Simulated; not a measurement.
Take LiTaO3 (space group R3c, No. 161) as the base.

```yaml
crystal:
  lattice:
    - [2.59590, 1.49875, 4.64067]
    - [-2.59590, 1.49875, 4.64067]
    - [0.00000, -2.99749, 4.64067]
  atoms:
    - { symbol: Li, position: [0.70567, 0.70567, 0.70567] }
    - { symbol: Li, position: [0.20567, 0.20567, 0.20567] }
    - { symbol: Ta, position: [0.98777, 0.98777, 0.98777] }
    - { symbol: Ta, position: [0.48777, 0.48777, 0.48777] }
    - { symbol: O, position: [0.62568, 0.86923, 0.26136] }
    - { symbol: O, position: [0.86923, 0.26136, 0.62568] }
    - { symbol: O, position: [0.26136, 0.62568, 0.86923] }
    - { symbol: O, position: [0.76136, 0.36923, 0.12568] }
    - { symbol: O, position: [0.36923, 0.12568, 0.76136] }
    - { symbol: O, position: [0.12568, 0.76136, 0.36923] }
```

Cartesian axes are those of the cell as printed.

(Cell as relaxed with PBE.)

Levels (PAW): PBE (420 eV, spin-orbit coupling left out); r2SCAN (500 eV, spin-orbit coupling left out).

Each level relaxes its own structure.

```
base                      PBE    r2SCAN
-------------------  --------  --------
volume per atom      10.83 Å³  10.51 Å³
lattice parameter a   5.192 Å   5.137 Å
```

The change: uniaxial strain ε_xx = −1.37 %, all other strain components held at zero, atoms relaxed at fixed cell.

| quantity | PBE | r2SCAN |
|---|---|---|
| energy relative to the base (free energy F) | +1.4 meV/atom | (withheld) |
| shortest interatomic distance | 1.915 Å | (withheld) |
| pressure (mean of the normal stresses, compression positive) | 1.64 GPa | (withheld) |

Problem. Predict the r2SCAN column.

Solution. 
- energy relative to the base (free energy F), r2SCAN: +1.5 meV/atom
- shortest interatomic distance, r2SCAN: 1.903 Å
- pressure (mean of the normal stresses, compression positive), r2SCAN: 1.82 GPa

PBE's shortest interatomic distance lies 0.012 Å above r2SCAN's (0.6 %); PBE's pressure lies 0.172 GPa below r2SCAN's. Neither level is exact; r2SCAN is the comparison here, not a measurement.

Stability against distortions was not tested.
